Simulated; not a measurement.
**One system, several functionals: GaN (wurtzite), prismatic {10-10} plane, cut in the gap of 0.93 Å between GaN and GaN layers, slip along 1/3<11-20>**

Plane waves (420 eV; r2SCAN 500 eV), PAW. Every level runs on PBE's geometry and lattice, references too; where a level's own lattice differs, its energies carry a bias. One fault in a tilted cell, atoms relaxed along the normal alone, height held. The relaxation kept the symmetry of its start, so a lower minimum of less symmetry isn't excluded. Γ-centred 8×5×2 mesh, Fermi-Dirac smearing of 0.05 eV. No spin-orbit coupling.

```tsv
level	highest fault energy of the shifts 1/6, 1/3, 1/2 and 2/3 (J/m²)	pressure of the bulk reference at PBE's lattice (GPa)	cost of a single point against PBEsol's (rough)
LDA	2.71	-11.0	1.0
PBEsol	2.98	-5.9	1
PBE	3.19	0.0	like PBEsol
r2SCAN	3.08	-6.1	2
```
